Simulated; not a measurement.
**Response to strain in Si**

Base system: Si in the diamond structure (space group Fd-3m, No. 227).

```xyz
2
Lattice="0.0000 2.7352 2.7352 2.7352 0.0000 2.7352 2.7352 2.7352 0.0000" Properties=species:S:1:pos:R:3 pbc="T T T"
Si     0.0000     0.0000     0.0000
Si     1.3676     1.3676     1.3676
```

Cartesian axes are those of the cell as printed.

Strains are applied to the cell and any free atomic positions relax.

Method: PBE (PAW; 420 eV plane waves; no spin-orbit coupling).

Candidates:
(a) tensor shear ε_xy = +0.86 %
(b) tensor shear ε_xy = +0.29 %
(c) tensor shear ε_xy = +1.71 %
(d) tensor shear ε_xy = +0.57 %
(e) tensor shear ε_xy = +2.00 %

Base values:

```
Property   Result
--------  -------
Band gap  0.61 eV
```

Question: Order them by band gap, highest first.

Answer: (b) tensor shear ε_xy = +0.29 % (0.59 eV), (d) tensor shear ε_xy = +0.57 % (0.56 eV), (a) tensor shear ε_xy = +0.86 % (0.52 eV), (c) tensor shear ε_xy = +1.71 % (0.35 eV), (e) tensor shear ε_xy = +2.00 % (0.28 eV)

No phonon test of stability was made. The zero or small gap of Si under tensor shear ε_xy = +2.00 % can change with the level of theory.
